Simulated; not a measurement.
The reference is KCl in the rock salt structure (space group Fm-3m, No. 225; a = 6.2427 Å). Axes: x, y, z lie along the cube axes.

The values are results of PBEsol (PAW, without spin-orbit coupling), not measurements.

Strains are applied to the cell and any free atomic positions relax; under biaxial strain the out-of-plane vector relaxes too.

One change was made to it. Results:

```tsv
quantity	base	after
valley order (the lowest conduction-band minima on the path, energy above the VBM, named in the base's zone)	Γ 5.10 eV; X along ⟨100⟩ 6.37 eV	Γ 5.12 eV; X along ⟨100⟩ 6.34 eV
energy relative to the base (free energy F)	0 meV/atom	+0.8 meV/atom
```

Q: Which of these changes matches the shifts?
(A) biaxial strain +2.08 %, plane normal [111], relaxed out of plane
(B) biaxial strain −1.25 %, plane normal [111], relaxed out of plane
(C) biaxial strain +2.50 %, plane normal [111], relaxed out of plane
(D) biaxial strain −2.50 %, plane normal [111], relaxed out of plane

A: B, biaxial strain −1.25 %, plane normal [111], relaxed out of plane. For comparison, the valley order in the other runs: biaxial strain +2.50 %, plane normal [111], relaxed out of plane gives Γ 4.96 eV; X along ⟨100⟩ 6.33 eV; biaxial strain +2.08 %, plane normal [111], relaxed out of plane gives Γ 4.98 eV; X along ⟨100⟩ 6.34 eV; biaxial strain −2.50 %, plane normal [111], relaxed out of plane gives Γ 5.14 eV; X along ⟨100⟩ 6.30 eV.

The levels and masses belong to the bands next to the band gap. Whether these cells are dynamically stable was not tested.
